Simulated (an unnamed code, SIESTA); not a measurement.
Code comparison for GaAu (Pnma, 8 atoms in the cell)

Self-consistent single point.

```xyz
8
Lattice="6.3199 0.0000 0.0000 0.0000 3.6784 0.0000 0.0000 0.0000 6.3214" Properties=species:S:1:pos:R:3 pbc="T T T"
Ga     4.2937     0.9196     0.4794
Ga     2.0262     2.7588     5.8420
Ga     5.1862     2.7588     3.6401
Ga     1.1337     0.9196     2.6813
Au     3.1907     0.9196     4.3469
Au     3.1292     2.7588     1.9745
Au     6.2891     2.7588     1.1862
Au     0.0308     0.9196     5.1352
```

Shared settings, as the unnamed code writes them: kpoints.mp_grid.grid = 3 5 3; magnetization.spin_orbit = true; scf.occupations.method = gaussian; scf.occupations.width = 0.1 eV. Potentials and cutoffs stand in the table.

```tsv
code	model	pressure (GPa)	largest force (eV/Å)	cutoff
SIESTA	GGA PBEsol with spin-orbit coupling, numerical atomic orbitals DZP, PseudoDojo PBEsol fully relativistic norm-conserving potentials (rewritten from UPF to PSML)	–	0.364	grid 300 Ry
unnamed code	PBEsol with spin-orbit coupling, PAW files made with PBE	-5.99	0.095	default
```

Size of the force on each atom (eV/Å): Sizes of forces hide their directions.

```
code      Ga1    Ga2    Ga3    Ga4    Au5    Au6    Au7    Au8
------  -----  -----  -----  -----  -----  -----  -----  -----
SIESTA  0.300  0.300  0.300  0.300  0.364  0.364  0.364  0.364
unnamed  0.041  0.041  0.041  0.041  0.095  0.095  0.095  0.095
```

A dash marks a value that a program does not give, or that is left out as unsure.

The spread over the programs that give each value: largest force within 0.269 eV/Å.

SIESTA uses small atom-centred bases, whose incompleteness enters pressures, forces and empty levels differently from a plane-wave cutoff.

The shared mesh is coarse (it stands for a supercell whose shortest vector is 18 Å), so the values are not converged in it.

The starting cell comes from a database of computed structures (which also holds hypothetical and non-ambient phases and stackings), without a prior relaxation at this level. Its lattice was rescaled by a random factor within 2.5 % of one.

Left out of this page: Elk (not drawn, or without a comparable value).

Keys are those of the unnamed code.
